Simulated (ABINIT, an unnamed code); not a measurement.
An ABINIT input for a relaxation of cell and atoms of Li3Rh (Fm-3m, 4 atoms in the cell) (DFT, PBEsol, plane waves, norm-conserving pseudopotentials (PseudoDojo nc-sr-04 PBEsol standard)):

```
# Li3Rh, PseudoDojo nc-sr-04 PBEsol standard
pp_dirpath "./"
pseudos "Li.upf, Rh.upf"
acell 4.2163504570 4.2163504570 4.2163504570 Angstrom
rprim
        -0.0000000000    0.7071067812    0.7071067812
         0.7071067812   -0.0000000000    0.7071067812
         0.7071067812    0.7071067812   -0.0000000000
natom 4
ntypat 2
znucl 3 45
typat 1 1 1 2
xred
         0.2500000000    0.2500000000    0.2500000000
         0.7500000000    0.7500000000    0.7500000000
         0.5000000000    0.5000000000    0.5000000000
         0.0000000000    0.0000000000    0.0000000000
ecut 44
occopt 3
tsmear 0.00367493
nband 18
kptopt 1
ngkpt 5 5 5
nshiftk 1
shiftk 0 0 0
nstep 60
tolvrs 1.0e-12
ionmov 2
ntime 40
tolmxf 2.0e-04
optcell 2
dilatmx 1.08
ecutsm 0.5
prtwf 0
prtden 0
enunit 2
```

Question: Write the same calculation as an input for the unnamed code.

Answer: This is the input that was run; spellings and numerical settings could be chosen otherwise.

Unnamed-code input:
```yaml
# Li3Rh
crystal:
  lattice:
    - [0.000000, 2.981410, 2.981410]
    - [2.981410, 0.000000, 2.981410]
    - [2.981410, 2.981410, 0.000000]
  atoms:
    - { symbol: Li, position: [0.250000, 0.250000, 0.250000] }
    - { symbol: Li, position: [0.750000, 0.750000, 0.750000] }
    - { symbol: Li, position: [0.500000, 0.500000, 0.500000] }
    - { symbol: Rh, position: [0.000000, 0.000000, 0.000000] }
kpoints:
  mp_grid: { grid: [5, 5, 5] }
hamiltonian:
  xc: pbesol
  pseudopotentials: { paw: { folder: ./paw }, kind: paw }
scf:
  occupations: { method: fermi_dirac, width: 0.0073 Ry }
relax:
  cell: {}
output:
  forces: true
  eigenvalues: true
  stress: true
```

Basis, cutoffs, solver keys and any potentials are the target program's own. This input uses DFT, PBEsol, plane waves, PAW files made with PBE. The width in Ry is rounded to four decimals.

The starting cell comes from a database of computed structures (which also holds hypothetical and non-ambient phases and stackings), without a prior relaxation at this level.
